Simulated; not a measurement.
Strongest site found for Li on several surfaces, against an atom of bcc Li.

Host crystals: the metals Ti, Ru and Ta, and corundum, the only one with a band gap.

These are PBE (plane waves to 420 eV, PAW) values and carry that method's errors.

Counted are starts at which the adsorbate stayed whole and on top. Thin slabs; no dispersion, zero-point or thermal terms; negative values mean binding.

```json
[
 {"surface, area an adsorbate": "hcp Ti (0001), 7 Å²", "bonded to": "3 Ti", "E_ads (eV)": "?", "shortest bond to the host (Å)": "2.94"},
 {"surface, area an adsorbate": "hcp Ru (0001), 6 Å²", "bonded to": "3 Ru", "E_ads (eV)": "?", "shortest bond to the host (Å)": "2.68"},
 {"surface, area an adsorbate": "bcc Ta (110), 31 Å²", "bonded to": "4 Ta", "E_ads (eV)": "?", "shortest bond to the host (Å)": "2.94"},
 {"surface, area an adsorbate": "corundum (0001) (Al on top), 20 Å²", "bonded to": "4 Al + 3 O", "E_ads (eV)": "?", "shortest bond to the host (Å)": "1.97"}
]
```

Problem. Some entries are withheld; supply them.

Solution. 
- hcp Ti (0001), 7 Å², E_ads (eV): -0.42
- hcp Ru (0001), 6 Å², E_ads (eV): -0.52
- bcc Ta (110), 31 Å², E_ads (eV): -0.70
- corundum (0001) (Al on top), 20 Å², E_ads (eV): -0.47
